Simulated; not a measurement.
# HgBr (I4/mmm, No. 139)

All values below come from PBE0 (PAW).

Numerical settings: plane-wave cutoff 460 eV, 8×8×8 k mesh, Fermi–Dirac smearing 0.01 eV, scalar-relativistic PAW data made under PBE.

Cell: relaxed with PBEsol: a = b = 4.613 Å, c = 11.170 Å, α = β = γ = 90.00°.

| Item | Result |
|---|---|
| band gap | 3.44 eV |
| smallest direct gap on the k points sampled | 4.18 eV |
| direct gap at Γ | 6.34 eV |

Note: cell and atoms aren't relaxed at this level (largest force component 0.06 eV/Å, pressure 1.8 GPa).

Spin–orbit coupling is not included; with these elements it can move the gap by several tenths of an eV or more.

Computed values are for the static lattice.

Cost on a shared machine: roughly 17 core-minutes.
